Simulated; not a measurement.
A free linear chain of Sb atoms, stretched and compressed along its axis from its relaxed period of 5.448 Å, which holds two evenly spaced atoms, atoms relaxed at each length.

Level of theory: PBE (plane waves to 420 eV, PAW). Mesh 1×1×54. No spin polarisation, so a magnetic state wasn't tested. One-dimensional cell, images about 11 Å apart. A hypothetical model. Symmetry and one short period hold its shape; lower forms weren't sought. Pairing along the axis, which can open a gap, is among the distortions not tried. Values not marked SOC lack spin–orbit coupling. Buckling under compression is shut out by symmetry and the short period. Energies are free energies at a Fermi–Dirac width of 0.02 eV, from the unstrained cell.

```
strain (%)  energy (meV a period)  axial force (nN)
----------  ---------------------  ----------------
-3.0                          +55             -1.19
-1.5                          +14             -0.49
0.0                             0              0.00
+1.5                          +15             +0.54
+3.0                          +51             +0.88
```
